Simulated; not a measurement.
Consider AlP in the zinc blende structure (space group F-43m, No. 216; a = 5.470 Å). Axes: x, y, z lie along the cube axes.

Now apply this change: uniaxial stress, 8 GPa tension along x; all other stress components relax to zero.

Levels (PAW, earlier PAW set): PBEsol (420 eV, without spin-orbit coupling); r2SCAN (500 eV, no spin-orbit coupling); HSE06 (420 eV, spin-orbit coupling left out); PBEsol+SOC (420 eV, spin-orbit coupling included); HSE06+SOC (420 eV, spin-orbit coupling included).

One geometry, relaxed with PBEsol, under each level:

The valence-band top lists the three highest levels at Γ (Kramers pairs under SOC), from the VBM.

```json
[
 {"level": "PBEsol", "band gap": "1.15 eV", "lowest conduction level above the VBM at special points": "X 1.15 eV; M 1.70 eV; N 2.10 eV; Γ 2.60 eV", "valence-band top at Γ": "–", "electron mass": "0.28 mₑ along x, 0.25 mₑ along y, 0.81 mₑ along z (at X)", "pressure": "-2.67 GPa"},
 {"level": "r2SCAN", "band gap": "1.59 eV", "lowest conduction level above the VBM at special points": "X 1.59 eV; M 2.17 eV; N 2.63 eV; Γ 3.35 eV", "valence-band top at Γ": "–", "electron mass": "0.28 mₑ along x, 0.26 mₑ along y, 0.81 mₑ along z (at X)", "pressure": "-2.40 GPa"},
 {"level": "HSE06", "band gap": "[?]", "lowest conduction level above the VBM at special points": "[?]", "valence-band top at Γ": "–", "electron mass": "–", "pressure": "–"},
 {"level": "PBEsol+SOC", "band gap": "1.13 eV", "lowest conduction level above the VBM at special points": "X 1.13 eV; M 1.68 eV; N 2.08 eV; Γ 2.58 eV", "valence-band top at Γ": "0.00, -0.04, -0.60 eV", "electron mass": "0.28 mₑ along x, 0.25 mₑ along y, 0.81 mₑ along z (at X)", "pressure": "-2.67 GPa"},
 {"level": "HSE06+SOC", "band gap": "[?]", "lowest conduction level above the VBM at special points": "[?]", "valence-band top at Γ": "[?]", "electron mass": "–", "pressure": "–"}
]
```

**Question.** Give the withheld HSE06 and HSE06+SOC results.

**Answer.** 
- HSE06, band gap: 1.95 eV
- HSE06, lowest conduction level above the VBM at special points: X 1.95 eV; M 2.52 eV; N 2.99 eV; Γ 3.61 eV
- HSE06+SOC, band gap: 1.93 eV
- HSE06+SOC, lowest conduction level above the VBM at special points: X 1.93 eV; M 2.50 eV; N 2.97 eV; Γ 3.59 eV
- HSE06+SOC, valence-band top at Γ: 0.00, -0.04, -0.63 eV

Single points use the geometry relaxed with PBEsol. Their cutoffs differ, which shifts pressures a little. HSE06 gaps are upper bounds (no full band path). Differences between runs with and without spin-orbit coupling are approximate. Load acts through the strain it causes; cell and atoms are relaxed under it. Masses are band curvatures over ±0.01 Å⁻¹ around the edge. Stability under load was not tested beyond the relaxation. k-point labels follow each cell's own Brillouin zone.
